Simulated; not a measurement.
# Ladder of methods for the equilibrium volume per atom of CaMoO₄ (I4₁/a, No. 88)

Reference value: 12.99 Å³/atom (measured, 298 K, copied from a table, unchecked, not corrected to a static lattice; as tabulated in doi:10.2465/jmps.220901).

```json
[
 {"level (code)": "LDA", "value (Å³/atom)": "12.16", "difference (%)": "-6.4"},
 {"level (code)": "PBEsol", "value (Å³/atom)": "12.76", "difference (%)": "-1.8"},
 {"level (code)": "r²SCAN", "value (Å³/atom)": "12.95", "difference (%)": "-0.3"},
 {"level (code)": "r²SCAN-D4", "value (Å³/atom)": "12.81", "difference (%)": "-1.4"},
 {"level (code)": "r²SCAN+rVV10", "value (Å³/atom)": "12.75", "difference (%)": "-1.8"}
]
```

The reference is not for a static lattice or low temperature, so close values are not ranked against it. Off by more than 3.8 % (a bound picked here): LDA (-6.4 %).

The reference has no zero-point or thermal correction, while the calculations are for a static lattice, so the differences are not the levels' errors alone. A static lattice is as a rule a little smaller than the measured one.  unnamed's density-functional and Hartree–Fock values are scalar-relativistic unless marked +SOC, with PAW data made under PBE.

In the r²SCAN-D4 structure an interatomic distance lies near a switch of the dispersion term, which can move the relaxed cell and so its volume.

Differences are worked out from the printed values.

The program is a code for electronic structure.
